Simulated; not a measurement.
Worked example: relaxation of the atoms of K2PtCl6 (P1, 9 atoms in the cell).

Computed with PBEsol, default PAW files made with PBE (plane waves).

The change in words: atoms moved at random; relax: default → atoms; relax.f_tol: default → 0.005 eV/Å. Reference geometry:
```
K2PtCl6
1.0
    0.00000     4.89076     4.89076
    4.89076     0.00000     4.89076
    4.89076     4.89076     0.00000
K Pt Cl
2 1 6
Cartesian
  2.44538   2.44538   2.44538
  7.33614   7.33614   7.33614
  0.00000   0.00000   0.00000
  4.89076   7.45039   4.89076
  4.89076   2.33113   4.89076
  2.33113   4.89076   4.89076
  7.45039   4.89076   4.89076
  4.89076   4.89076   7.45039
  4.89076   4.89076   2.33113
```

Reference input (self-consistent single point, DFT, PBEsol, plane waves, default PAW files made with PBE): basis.ecutwfc = 420 eV; kpoints.mp_grid.grid = 4 4 4; hamiltonian.xc = pbesol; hamiltonian.pseudopotentials = {kind: paw} (the program's default PAW files); scf.occupations.method = fixed. This run's input differs from it in these lines:

Input:
```diff
@@ -7,11 +7,11 @@
   atoms:
-    - { symbol: K, position: [0.250000, 0.250000, 0.250000] }
-    - { symbol: K, position: [0.750000, 0.750000, 0.750000] }
-    - { symbol: Pt, position: [0.000000, 0.000000, 0.000000] }
-    - { symbol: Cl, position: [0.761680, 0.238320, 0.761680] }
-    - { symbol: Cl, position: [0.238320, 0.761680, 0.238320] }
-    - { symbol: Cl, position: [0.761680, 0.238320, 0.238320] }
-    - { symbol: Cl, position: [0.238320, 0.761680, 0.761680] }
-    - { symbol: Cl, position: [0.761680, 0.761680, 0.238320] }
-    - { symbol: Cl, position: [0.238320, 0.238320, 0.761680] }
+    - { symbol: K, position: [0.254811, 0.241519, 0.259841] }
+    - { symbol: K, position: [0.750667, 0.753969, 0.742951] }
+    - { symbol: Pt, position: [-0.002042, -0.002259, 0.009622] }
+    - { symbol: Cl, position: [0.758496, 0.242529, 0.754421] }
+    - { symbol: Cl, position: [0.232121, 0.767482, 0.235272] }
+    - { symbol: Cl, position: [0.759628, 0.232841, 0.246374] }
+    - { symbol: Cl, position: [0.244589, 0.768353, 0.754740] }
+    - { symbol: Cl, position: [0.756768, 0.762906, 0.229916] }
+    - { symbol: Cl, position: [0.244962, 0.232660, 0.766864] }
 basis:
@@ -25,2 +25,4 @@
   occupations: { method: fixed }
+relax:
+  f_tol: 0.005
 output:
```

Log, with long lists cut:

```
   [... SCF lines of the steps left out ...]
relax step   1: F+E_penalty+E_count = -21791.64835461 eV  Δ(F+E_penalty+E_count) = +0.000e0 eV  max|allowed force component| = 1.869e0 eV/Å  Δτ_max = 0.0000 Å  (7 SCF iters, dr2 threshold 6.25e-7 eV, accepted)
relax step   2: F+E_penalty+E_count = -21791.75834934 eV  Δ(F+E_penalty+E_count) = -1.100e-1 eV  max|allowed force component| = 2.368e-1 eV/Å  Δτ_max = 0.0812 Å  (6 SCF iters, dr2 threshold 1.00e-4 eV, accepted)
   [... lines left out ...]
relax step   9: F+E_penalty+E_count = -21791.77724914 eV  Δ(F+E_penalty+E_count) = -2.107e-4 eV  max|allowed force component| = 1.030e-3 eV/Å  Δτ_max = 0.0126 Å  (6 SCF iters, dr2 threshold 6.92e-8 eV, accepted)
relax step  10: F+E_penalty+E_count = -21791.77724916 eV  Δ(F+E_penalty+E_count) = -2.026e-8 eV  max|allowed force component| = 1.026e-3 eV/Å  Δτ_max = 0.0000 Å  (2 SCF iters, accepted)
relax step  11: F+E_penalty+E_count = -21791.77725342 eV  Δ(F+E_penalty+E_count) = -4.266e-6 eV  max|allowed force component| = 2.293e-3 eV/Å  Δτ_max = 0.0083 Å  (6 SCF iters, accepted)
Free energy (F): -21791.777253 eV
Internal energy: -21791.777253 eV  (E = F + TS)
E sigma→0 (E₀):  -21791.777253 eV
Fermi energy:    3.019304 eV
--- Forces (eV/Å), atoms counted from 1 ---
  atom   1  K     -0.00008005     0.00020967    -0.00016856
  atom   2  K      0.00007492     0.00002932     0.00005741
  atom   3  Pt    -0.00229203    -0.00109509     0.00134735
  atom   4  Cl     0.00059222    -0.00028306    -0.00060257
  atom   5  Cl     0.00043253     0.00129990     0.00018374
  atom   6  Cl     0.00042748    -0.00065201     0.00053632
  atom   7  Cl    -0.00022677     0.00058341    -0.00091171
  atom   8  Cl     0.00062152     0.00038784     0.00004327
  atom   9  Cl     0.00045488    -0.00046573    -0.00049090
--- Stress (GPa, compression-positive) ---
       -0.193173       0.076800       0.018490
   [... lines left out ...]
    - { symbol: Cl, position: [0.7480471442267, 0.21921188481344211, 0.253942948936575] }
    - { symbol: Cl, position: [0.2519406522180805, 0.7808000508352293, 0.7460911740263538] }
    - { symbol: Cl, position: [0.764537208509801, 0.7631779099392564, 0.20471812433741365] }
    - { symbol: Cl, position: [0.23548402607472532, 0.2367813506575245, 0.7952837293260197] }
```

The run converged. With the cell held fixed, the atoms didn't return to the cubic (Fm-3m) arrangement of the reference: the PtCl6 octahedron ended slightly rotated, and the values below belong to this distorted structure.

Summary of the result:
- Free energy E − TS (on the zero of these files) = -21791.7773 eV
- Top of the valence band (on the code's own zero) = 3.02 eV
- Gap on the k-point mesh = 1.77 eV
- Pressure = -0.22 GPa
- Largest force (vector length) = 0.003 eV/Å
- Relaxation steps = 11

The starting cell comes from a database of computed structures (which also holds hypothetical and non-ambient phases and stackings), without a prior relaxation at this level. For this run, on top of that: atoms moved at random. Spin-orbit coupling is off. The program's pressure includes its estimate of the finite-basis (Pulay) stress.

Cost on one core of a shared machine: roughly 5 min.
